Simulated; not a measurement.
## How the cohesive energy of CsCl-type NiAl moves with the method

No measured value is used here.

```tsv
level (code)	value (eV/atom)	cell (Å³/atom)
LDA	?	11.36
PBE	4.75	12.11
r²SCAN	4.80	11.74
HSE06	4.07	11.75
PBE0	4.06	11.73
```

**Question.** What belongs in the gaps?

**Answer.** 
- LDA, value (eV/atom): 5.75

HSE06, PBE0: the run has no spin polarisation, so it can have missed a magnetic state. HSE06, PBE0: the free atom's electronic state is in doubt. Each level is taken at its own relaxed cell. Cutoffs and k meshes differ between the levels. The program's density-functional and Hartree–Fock values are scalar-relativistic unless marked +SOC, with PAW data made under PBE.
